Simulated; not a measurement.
Starting structure for a slab of composition Sb (16 atoms a cell, 28.3 Å from the lowest to the highest atom), built from the crystal Sb of space group 166, at the in-plane lattice given.

```yaml
crystal:
  lattice:
    - [4.35413, 0.00000, 0.00000]
    - [-2.17706, 3.77079, 0.00000]
    - [0.00000, 0.00000, 45.50000]
  atoms:
    - { symbol: Sb, position: [0.00000, 0.00000, 0.17582] }
    - { symbol: Sb, position: [0.66667, 0.33333, 0.37704] }
    - { symbol: Sb, position: [0.66667, 0.33333, 0.26000] }
    - { symbol: Sb, position: [0.33333, 0.66667, 0.20869] }
    - { symbol: Sb, position: [0.33333, 0.66667, 0.34417] }
    - { symbol: Sb, position: [0.00000, 0.00000, 0.29286] }
    - { symbol: Sb, position: [0.00000, 0.00000, 0.42834] }
    - { symbol: Sb, position: [0.66667, 0.33333, 0.62955] }
    - { symbol: Sb, position: [0.66667, 0.33333, 0.51252] }
    - { symbol: Sb, position: [0.33333, 0.66667, 0.46121] }
    - { symbol: Sb, position: [0.33333, 0.66667, 0.59669] }
    - { symbol: Sb, position: [0.00000, 0.00000, 0.54538] }
    - { symbol: Sb, position: [0.00000, 0.00000, 0.68086] }
    - { symbol: Sb, position: [0.66667, 0.33333, 0.76504] }
    - { symbol: Sb, position: [0.33333, 0.66667, 0.71373] }
    - { symbol: Sb, position: [0.00000, 0.00000, 0.79790] }
```

Method: PBE with D3(BJ) dispersion (plane waves to 420 eV, PAW).

Slab: 16 atoms; k 9x9x1, smearing 0.1 eV, dipole-corrected; all atoms relaxed; symmetry of the start imposed; no spin, no spin-orbit, no U.

Which atoms move most when this structure relaxes, how far, and what energy is gained?

the energy falls by 0.13 eV. Moves over a fifth of the largest (Å, atoms counted from 1):

```tsv
atom	Δx	Δy	Δz
Sb4	0.00	0.00	0.57
Sb14	0.00	0.00	-0.57
Sb1	0.00	0.00	0.54
Sb16	0.00	0.00	-0.54
Sb6	0.00	0.00	0.44
Sb13	0.00	0.00	-0.44
Sb3	0.00	0.00	0.43
Sb15	0.00	0.00	-0.43
Sb2	0.00	0.00	0.27
Sb11	0.00	0.00	-0.27
Sb5	0.00	0.00	0.25
Sb8	0.00	0.00	-0.25
```

Path of the relaxation:

| step | E − E_final (eV) | largest force component (eV/Å) |
|---|---|---|
| 1 | 0.132 | 0.264 |
| 2 | 0.069 | 0.215 |
| 3 | 0.020 | 0.057 |
| 4 | 0.012 | 0.149 |
| 5 | 0.001 | 0.068 |
| 6 | 0.000 | 0.004 |
| 7 | 0.000 | 0.004 |
